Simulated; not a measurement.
The reference is an 8-atom supercell of CdS in the wurtzite structure (space group P6_3mc, No. 186) at its relaxed geometry.

```
CdS
1.0
    6.29427    -3.63400     0.00000
    2.09809     3.63400     0.00000
    0.00000     0.00000     6.82953
Cd S
4 4
Direct
  0.83333   0.50000   0.99917
  0.33333   0.00000   0.99917
  0.16667   0.50000   0.49917
  0.66667   0.00000   0.49917
  0.83333   0.50000   0.37563
  0.33333   0.00000   0.37563
  0.16667   0.50000   0.87563
  0.66667   0.00000   0.87563
```

All numbers come from Kohn–Sham DFT with the PBE functional, run with PAW and 420 eV plane waves, no SOC.

For the base:

```
Quantity   Result
--------  -------
Pressure  0.0 GPa
```

The change: one S atom is replaced by I, atoms relaxed at fixed cell, starting from a slightly rattled geometry.

Q: What does the calculation give for the largest displacement of a host atom from its site in the perfect cell, pressure and shift of the substituted atom off its lattice site after the change?

A: The largest displacement of a host atom from its site in the perfect cell is 1.57 Å; the pressure goes from zero to 1.8 GPa; the shift of the substituted atom off its lattice site comes out as 1.30 Å.

With shifts of more than 1 Å, the atoms have left the wurtzite arrangement for another, distorted one, so these values don't show how a lone iodine donor relaxes in CdS. In so small a cell the defect repeats every few ångströms: this is an ordered compound, not a dilute defect. A case with no gap was solved on a k-mesh chosen for an insulator, which is coarse for it. Seeded moments were not kept for I on a S site. The defect cell is spin-polarised and ends with 0.0 μB.
